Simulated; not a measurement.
Take Mg$_{3}$Sb$_{2}$ (space group P-3m1, No. 164) as the base.

```yaml
crystal:
  lattice:
    - [4.56691, 0.00000, 0.00000]
    - [-2.28346, 3.95506, 0.00000]
    - [0.00000, 0.00000, 7.24702]
  atoms:
    - { symbol: Sb, position: [0.33333, 0.66667, 0.22875] }
    - { symbol: Sb, position: [0.66667, 0.33333, 0.77125] }
    - { symbol: Mg, position: [0.00000, 0.00000, 0.00000] }
    - { symbol: Mg, position: [0.33333, 0.66667, 0.63354] }
    - { symbol: Mg, position: [0.66667, 0.33333, 0.36646] }
```

Calculations: plane-wave PAW DFT at the r2SCAN level (unnamed code 500 eV), scalar-relativistic without spin-orbit coupling.

Before the change:

| Property | Result |
|---|---|
| Electron mass | 0.21 mₑ along c, 0.36 mₑ across (at K) |
| Band gap | 0.61 eV |
| Width of the top valence band | 2.59 eV |
| Volume per atom | 26.18 Å³ |

One thing is altered: a hydrostatic pressure of 1.8 GPa.

**Question.** What does the calculation give for the electron mass, band gap, width of the top valence band and volume per atom after the change?

**Answer.** The electron mass becomes 0.21 mₑ along c, 0.35 mₑ across (at K) (base: 0.21 mₑ along c, 0.36 mₑ across (at K)); the band gap shrinks by 0.054 eV (0.61 eV → 0.55 eV); the width of the top valence band rises by 0.13 eV (2.59 eV → 2.72 eV); the volume per atom shrinks by 0.93 Å³, from 26.18 Å³ to 25.25 Å³.

Spin-orbit coupling, missing from the scalar runs, can matter with Sb. Load acts through the strain it causes; cell and atoms are relaxed under it. Masses are band curvatures over ±0.01 Å⁻¹ around the edge. No phonon test of stability was made.
